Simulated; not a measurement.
## fcc Cu (0 0 1) on cubic HfO2 (0 0 1) (film strained to the substrate, faces as cut)

A periodic stack without vacuum, fcc Cu (0 0 1) on cubic HfO2 (0 0 1) (film strained to the substrate, faces as cut): substrate slab Hf5O12, film Cu12, surface cells [[1, 0], [1, 1]] and [[0, -1], [2, 1]], film strained by -0.7 and -0.7 %, faces O/O and Cu/Cu as cut (like faces can put a slab off its formula).

The start was prepared with a machine-learned potential, and the result is one local minimum, with the in-plane cell held and forces under 0.04 eV/Å; the oxide, cut from cubic HfO2, has not stayed cubic: neighbouring oxygen columns are shifted in opposite directions along the interface normal, as in tetragonal HfO2.

Level of theory: PBE (plane waves to 420 eV, PAW). Spin–orbit coupling is left out; the runs are not spin-polarised; PBE gaps are too small against experiment. Its k-point mesh 9×9×1, Fermi–Dirac width 0.05 eV.

The interface area comes out as 13.0 Å² and the period is 25.26 Å. The gaps between the outermost planes at the two interfaces is 1.29 and 1.28 Å, the Cu–O contacts across the interfaces within 1.22 times the sum of covalent radii is 8, mean 2.01 Å and the Cu–Hf contacts across the interfaces within 1.22 times the sum of covalent radii is 4, mean 3.11 Å.

```
CELL_PARAMETERS angstrom
      3.60452    -0.00002     0.00281
      0.00001     3.60449    -0.02307
      0.02180    -1.67457    25.27171
ATOMIC_POSITIONS crystal
  Hf 0.96999 0.05343 0.18116
  Hf 0.47330 0.49530 0.07789
  Hf 0.97342 0.15381 0.38911
  Hf 0.47347 0.60600 0.28520
  Hf 0.46443 0.70768 0.49245
  O  0.47333 0.03134 0.14038
  O  0.97082 0.51953 0.11894
  O  0.95629 0.46302 0.01744
  O  0.45729 0.97462 0.03697
  O  0.47327 0.14656 0.34834
  O  0.97543 0.63607 0.32580
  O  0.99993 0.57388 0.22179
  O  0.50041 0.08611 0.24468
  O  0.46287 0.22990 0.55279
  O  0.96399 0.72145 0.53340
  O  0.96848 0.67601 0.42994
  O  0.46684 0.18577 0.45137
  Cu 0.70500 0.04328 0.67654
  Cu 0.21048 0.54268 0.67659
  Cu 0.18634 0.99783 0.60384
  Cu 0.73162 0.51452 0.60421
  Cu 0.70550 0.11667 0.82143
  Cu 0.20591 0.61750 0.82140
  Cu 0.20635 0.07999 0.74904
  Cu 0.70694 0.58005 0.74904
  Cu 0.69606 0.16828 0.96608
  Cu 0.21235 0.71626 0.96673
  Cu 0.20409 0.15700 0.89385
  Cu 0.70578 0.65142 0.89391
```
